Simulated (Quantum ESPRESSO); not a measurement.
A self-consistent single point of InHg (R-3m, 2 atoms in the cell) with Quantum ESPRESSO

Level of theory: PBEsol, GBRV 1.5 ultrasoft (PBESOL) pseudopotentials (plane waves; Quantum ESPRESSO).

The input file:

```fortran
&control
   calculation = 'scf'
   prefix = 'pwscf'
   outdir = './tmp/'
   pseudo_dir = './'
   tprnfor = .true.
   tstress = .true.
/
&system
   ibrav = 0
   nat = 2
   ntyp = 2
   ecutwfc = 40
   ecutrho = 200
   occupations = 'smearing'
   smearing = 'gaussian'
   degauss = 0.0073499
/
&electrons
   conv_thr = 1e-10
/
ATOMIC_SPECIES
In   114.8180  in_pbesol_v1.4.uspp.F.UPF
Hg   200.5920  hg_pbesol_v1.uspp.F.UPF
CELL_PARAMETERS bohr
   3.37505100     1.94858660     8.29463724
  -3.37505100     1.94858660     8.29463724
   0.00000000    -3.89717321     8.29463724
ATOMIC_POSITIONS crystal
In    0.50000000    0.50000000    0.50000000
Hg    0.00000000    0.00000000    0.00000000
K_POINTS automatic
14 14 14  0 0 0
```

Output (repeated stretches shortened):

```
     Message from routine setup:
     using ibrav=0 with symmetry is DISCOURAGED, use correct ibrav instead
     G-vector sticks info
     --------------------
     sticks:   dense  smooth     PW     G-vecs:    dense   smooth      PW
     Sum         917     735    245                15667    11193    2173

     bravais-lattice index     =            0
     lattice parameter (alat)  =       9.1645  a.u.
     unit-cell volume          =     327.3020 (a.u.)^3
     number of atoms/cell      =            2
     number of atomic types    =            2
     number of electrons       =        25.00
     number of Kohn-Sham states=           17
     kinetic-energy cutoff     =      40.0000  Ry
     charge density cutoff     =     200.0000  Ry
     scf convergence threshold =      1.0E-10
     mixing beta               =       0.7000
     number of iterations used =            8  plain     mixing
     Exchange-correlation= SLA  PW   PSX  PSC
                           (   1   4  10   8   0   0   0)

     crystal axes: (cart. coord. in units of alat)
               a(1) = (   0.368272   0.212622   0.905079 )
               a(2) = (  -0.368272   0.212622   0.905079 )
               a(3) = (   0.000000  -0.425244   0.905079 )

     reciprocal axes: (cart. coord. in units 2 pi/alat)
               b(1) = (  1.357691  0.783863  0.368292 )
               b(2) = ( -1.357691  0.783863  0.368292 )
               b(3) = (  0.000000 -1.567726  0.368292 )

     ./in_pbesol_v1.4.uspp.F.UPF
     Pseudo is Ultrasoft + core correction, Zval = 13.0
     Using radial grid of  889 points,  6 beta functions with:
     Q(r) pseudized with  6 coefficients,  rinner =    1.400   1.400   1.400
                                                       1.400   1.400

     ./hg_pbesol_v1.uspp.F.UPF
     Pseudo is Ultrasoft + core correction, Zval = 12.0
     Using radial grid of  985 points,  6 beta functions with:
     Q(r) pseudized with  8 coefficients,  rinner =    2.000   2.000   2.000
                                                       2.000   2.000

     atomic species   valence    mass     pseudopotential
     In               13.00   114.81800     In( 1.00)
     Hg               12.00   200.59200     Hg( 1.00)

     12 Sym. Ops., with inversion, found

   Cartesian axes

     site n.     atom                  positions (alat units)
         1        In     tau(   1) = (   0.0000000  -0.0000000   1.3576178  )
         2        Hg     tau(   2) = (   0.0000000   0.0000000   0.0000000  )

     number of k points=   288  Gaussian smearing, width (Ry)=  0.0073

     Number of k-points >= 100: set verbosity='high' to print them.

     Dense  grid:    15667 G-vectors     FFT dimensions: (  45,  45,  45)

     Smooth grid:    11193 G-vectors     FFT dimensions: (  40,  40,  40)

     Initial potential from superposition of free atoms

     starting charge      23.4999, renormalised to      25.0000

     Self-consistent Calculation

     iteration #  1     ecut=    40.00 Ry     beta= 0.70
     Davidson diagonalization with overlap
     ethr =  1.00E-02,  avg # of iterations =  4.4

     total energy              =    -239.67160562 Ry
     estimated scf accuracy    <       2.18119466 Ry

     iteration #  2     ecut=    40.00 Ry     beta= 0.70
     Davidson diagonalization with overlap
     ethr =  8.72E-03,  avg # of iterations =  2.0

     total energy              =    -240.36233757 Ry
     estimated scf accuracy    <       1.76892993 Ry

     iteration #  3     ecut=    40.00 Ry     beta= 0.70
     Davidson diagonalization with overlap
     ethr =  7.08E-03,  avg # of iterations =  2.0

     total energy              =    -240.70629805 Ry
     estimated scf accuracy    <       0.02268725 Ry

   [... 5 blocks of this kind left out ...]

     iteration #  9     ecut=    40.00 Ry     beta= 0.70
     Davidson diagonalization with overlap
     ethr =  3.22E-11,  avg # of iterations =  2.5

     total energy              =    -240.71296603 Ry
     estimated scf accuracy    <          1.3E-09 Ry

     iteration # 10     ecut=    40.00 Ry     beta= 0.70
     Davidson diagonalization with overlap
     ethr =  5.25E-12,  avg # of iterations =  2.1

     End of self-consistent calculation

     Number of k-points >= 100: set verbosity='high' to print the bands.

     the Fermi energy is    11.1146 ev

!    total energy              =    -240.71296603 Ry
     estimated scf accuracy    <          3.0E-12 Ry
     smearing contrib. (-TS)   =      -0.00028414 Ry
     internal energy E=F+TS    =    -240.71268188 Ry

     The total energy is F=E-TS. E is the sum of the following terms:
     one-electron contribution =     -47.68884384 Ry
     hartree contribution      =      47.03298117 Ry
     xc contribution           =     -76.11339651 Ry
     ewald contribution        =    -163.94342270 Ry

     convergence has been achieved in  10 iterations

     Forces acting on atoms (cartesian axes, Ry/au):

     atom    1 type  1   force =    -0.00000000   -0.00000000   -0.00000000
     atom    2 type  2   force =    -0.00000000    0.00000000    0.00000000

     Total force =     0.000000     Total SCF correction =     0.000000

          total   stress  (Ry/bohr**3)                   (kbar)     P=       -1.61
   0.00001027  -0.00000000   0.00000000            1.51       -0.00        0.00
   0.00000000   0.00001027   0.00000000            0.00        1.51        0.00
   0.00000000   0.00000000  -0.00005346            0.00        0.00       -7.86

   JOB DONE.
```

The run converged in 10 iterations.

The starting cell comes from a database of published, mostly measured structures (it also holds non-ambient and calculated ones), without a prior relaxation at this level.

Cost on one core of a shared machine: roughly 3 min.
